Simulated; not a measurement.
Surface: wurtzite AlN(10-10), 3x2 cell, 3 double layers, lowest double layer fixed; cell 9.3 x 10.0 Å; two cation sites carry OH and two anion sites H; about 6 Å thick over the host's atoms, 24 atoms held. Calculation: PBE-D3(BJ) (plane waves to 420 eV, PAW). Sampling: 1x1x1 k points. The slab states were run without spin polarisation. Slab thickness, cell and mesh are as stated and are not converged limits. No zero-point or entropy terms are included. Each state was relaxed from one prepared geometry.

End state of this step: H2O attacks the fragment of TMA (twice exchanged) and alkane forms. Atoms near the product:

```
atom     x (Å)  y (Å)   z (Å)
------  ------  -----  ------
Al(a0)   0.005  6.165   8.960
C(a5)    0.890  8.363  13.639
H(a6)   -0.042  8.371  14.217
H(a7)    1.544  9.166  13.995
H(a8)    0.666  8.512  12.576
O(c0)    0.002  7.077  10.429
H(c1)    1.396  7.400  13.778
H(c2)    0.021  6.632  11.285
```

Q: What energy does it take to move CH4 into the gas, one a cell, with the surface relaxed behind it, and what are its closest contacts before it leaves?

A: 0.06 eV. Its closest contacts to the rest of the cell: H(a8)...H(c2) 2.37 Å, H(a8)...O(c0) 2.67 Å, H(c1)...H(c2) 2.95 Å.

Here TMA is trimethylaluminium monomer, Al(CH3)3.
